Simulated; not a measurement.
Starting structure for Al on the 1x1 (10-10) surface of wurtzite AlN (cut with top plane Al + N), one in a 2x1 cell, started at the site 'hollow Al-Al-N-N'.

Host crystal: wurtzite AlN, with a band gap (PBE, scalar-relativistic without spin-orbit coupling).

```
CELL_PARAMETERS angstrom
      6.26051     0.00000     0.00000
      0.00000     5.01816     0.00000
      0.00000     0.00000    28.50000
ATOMIC_POSITIONS crystal
  Al 0.25000 0.02241 0.35083
  Al 0.75000 0.02241 0.35083
  N  0.25000 0.37314 0.34316
  N  0.75000 0.37314 0.34316
  Al 0.00000 0.48987 0.37024
  Al 0.50000 0.48987 0.37024
  N  0.00000 0.87145 0.37292
  N  0.50000 0.87145 0.37292
  Al 0.00000 0.99850 0.43815
  Al 0.50000 0.99850 0.43815
  N  0.00000 0.37756 0.43675
  N  0.50000 0.37756 0.43675
  Al 0.25000 0.49439 0.46754
  Al 0.75000 0.49439 0.46754
  N  0.25000 0.87668 0.46832
  N  0.75000 0.87668 0.46832
  Al 0.25000 0.99439 0.53246
  Al 0.75000 0.99439 0.53246
  N  0.25000 0.37668 0.53168
  N  0.75000 0.37668 0.53168
  Al 0.00000 0.49850 0.56185
  Al 0.50000 0.49850 0.56185
  N  0.00000 0.87756 0.56325
  N  0.50000 0.87756 0.56325
  Al 0.00000 0.98987 0.62976
  Al 0.50000 0.98987 0.62976
  N  0.00000 0.37145 0.62708
  N  0.50000 0.37145 0.62708
  Al 0.25000 0.52241 0.64917
  Al 0.75000 0.52241 0.64917
  N  0.25000 0.87314 0.65684
  N  0.75000 0.87314 0.65684
  Al 0.03432 0.68066 0.71719
```

Level of theory: PBE (plane waves to 420 eV, PAW).

Model: 33-atom slab, 8.9 Å thick at the start under the adsorbate (thin: gaps and levels are the slab's own), 3x4x1 mesh, Fermi-Dirac 0.01 eV, dipole correction, 16 atoms held, the rest relaxed; no symmetry held; spin-polarised, no spin-orbit, no U, no dispersion correction. Held atoms (counted from 1): 1, 2, 3, 4, 5, 6, 7, 8, 9, 10, 11, 12, 13, 14, 15, 16.

**Question.** Which atoms move most when this structure relaxes, how far, and what energy is gained?

**Answer.** the energy falls by 1.48 eV. The run ends with a moment of 0.5 μB a cell, a fraction set by the few k-points of the 3x4x1 mesh and not a converged moment; small energy differences between starts may also shift on a denser mesh. At the end it is bonded to N. In PBE this state lies 0.05 eV over the lowest of the starts that converged ('hollow Al'). Moves over a fifth of the largest (Å, atoms counted from 1):

| atom | Δx | Δy | Δz |
|---|---|---|---|
| Al33 | 1.35 | 1.67 | 0.07 |

Path of the relaxation:

```json
[
 {"step": "1", "E − E_final (eV)": "1.484"},
 {"step": "3", "E − E_final (eV)": "0.677"},
 {"step": "6", "E − E_final (eV)": "0.316"},
 {"step": "9", "E − E_final (eV)": "0.240"},
 {"step": "12", "E − E_final (eV)": "0.147"},
 {"step": "14", "E − E_final (eV)": "0.045"},
 {"step": "17", "E − E_final (eV)": "0.002"},
 {"step": "19", "E − E_final (eV)": "0.000"}
]
```
